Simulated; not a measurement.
Effect of biaxial strain +1.00 %, plane normal [001], relaxed out of plane on NaF

Consider NaF in the rock salt structure (space group Fm-3m, No. 225; a = 4.7012 Å). Axes: x, y, z lie along the cube axes.

It is then changed as follows: tensile biaxial strain of 1.00 % in the plane normal to [001], as in epitaxy on a mismatched substrate; the out-of-plane cell vector and the atoms relax.

The values are results of DFT with PBE, PAW potentials and a 420 eV plane-wave cutoff, scalar-relativistic without spin-orbit coupling, not measurements. Settings: 12×12×12 k-points, 0.05 eV Fermi–Dirac smearing.

```tsv
quantity	base	changed	shift
energy relative to the base (free energy F)	0 meV/atom	+0.8 meV/atom	+0.8 meV/atom
pressure (mean of the normal stresses, compression positive)	0.00 GPa	-0.63 GPa	-0.63 GPa
band gap	6.09 eV	6.01 eV	-0.08 eV
gap character	direct at Γ	direct at Γ	–
electron mass	0.56 mₑ (at Γ)	0.57 mₑ (at Γ)	–
out-of-plane strain	–	-0.48 %	–
ratio −ε⊥/ε∥	–	0.48	–
mean in-plane stress (compression positive)	–	-0.9 GPa	–
```

Final structure (turned so that z lies along the plane normal):

```
CELL_PARAMETERS angstrom
      3.35748     0.00000     0.00000
      0.00000     3.35748     0.00000
      1.67874    -1.67874     2.33928
ATOMIC_POSITIONS crystal
  Na 0.00000 0.00000 0.00000
  F  0.50000 0.50000 0.00000
```

Effective masses come from finite differences of ±0.01 Å⁻¹. Whether these cells are dynamically stable was not tested. k-point labels follow each cell's own Brillouin zone.
